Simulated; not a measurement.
Start of a relaxation of In(As,Sb) alloy cell In2AsSb (zinc blende start), prepared with a machine-learned potential:

```
CELL_PARAMETERS angstrom
     -6.41339     6.41313     6.41335
      6.41339    -6.41314     6.41337
      6.41339     6.41314    -6.41337
ATOMIC_POSITIONS crystal
  In 0.01702 0.24964 0.76725
  In 0.98298 0.50022 0.48262
  In 0.98335 0.73287 0.23309
  In 0.23181 0.99949 0.74939
  In 0.01665 0.99974 0.99952
  In 0.24979 0.25011 0.48228
  In 0.24985 0.49986 0.24984
  In 0.50006 0.74970 0.73231
  In 0.23258 0.73317 0.00042
  In 0.49994 0.98225 0.49964
  In 0.49964 0.26724 0.26713
  In 0.76742 0.51784 0.75059
  In 0.50036 0.51749 0.01760
  In 0.75015 0.74999 0.50001
  In 0.75021 0.98249 0.25032
  In 0.76819 0.26759 0.01768
  As 0.24999 0.50008 0.00888
  Sb 0.24430 0.74481 0.74944
  Sb 0.24001 0.99011 0.49002
  Sb 0.50000 0.25550 0.00550
  As 0.24594 0.25409 0.24104
  Sb 0.50510 0.50061 0.75450
  As 0.50000 0.73686 0.48686
  Sb 0.75999 0.00001 0.00010
  Sb 0.49490 0.99941 0.24552
  Sb 0.75570 0.25514 0.75051
  As 0.75001 0.50888 0.50009
  As 0.00000 0.75404 0.00404
  As 0.75406 0.74510 0.25815
  As 0.98766 0.99201 0.74679
  Sb 0.00000 0.25454 0.50454
  As 0.01234 0.50913 0.25435
```

Computed with PBE (plane waves to 420 eV, PAW). No spin–orbit coupling. Its k-point mesh 3×3×3, Fermi–Dirac width 0.01 eV.

Held fixed: nothing of the cell; free forces relaxed under 0.03 eV/Å.

Task: What does it relax into, and how much energy is released?

Result: The energy falls by 0.161 eV, and the end has space group C2, which the start had and the run cannot lower.

```
CELL_PARAMETERS angstrom
     -6.40636     6.40596     6.40711
      6.40636    -6.40620     6.40735
      6.40636     6.40620    -6.40735
ATOMIC_POSITIONS crystal
  In 0.01435 0.24988 0.76342
  In 0.98565 0.49907 0.48553
  In 0.98617 0.73721 0.23597
  In 0.23790 0.00088 0.75038
  In 0.01383 0.99980 0.00104
  In 0.25029 0.25014 0.48619
  In 0.24888 0.49979 0.25060
  In 0.49940 0.75093 0.73635
  In 0.23690 0.73604 0.99962
  In 0.50060 0.98694 0.50153
  In 0.50119 0.26311 0.26466
  In 0.76310 0.51272 0.74913
  In 0.49881 0.51347 0.01193
  In 0.75112 0.75172 0.50091
  In 0.74971 0.98590 0.24986
  In 0.76210 0.26248 0.01299
  As 0.24977 0.49990 0.00711
  Sb 0.24386 0.74633 0.74706
  Sb 0.24364 0.99382 0.49346
  Sb 0.50000 0.25610 0.00610
  As 0.24981 0.25329 0.24557
  Sb 0.50328 0.50276 0.75048
  As 0.50000 0.74221 0.49221
  Sb 0.75636 0.99981 0.00018
  Sb 0.49672 0.99719 0.24948
  Sb 0.75614 0.25321 0.75247
  As 0.75023 0.50734 0.50012
  As 0.00000 0.75023 0.00023
  As 0.75019 0.74576 0.25348
  As 0.99588 0.99663 0.75060
  Sb 0.00000 0.25061 0.50061
  As 0.00412 0.50473 0.25076
```
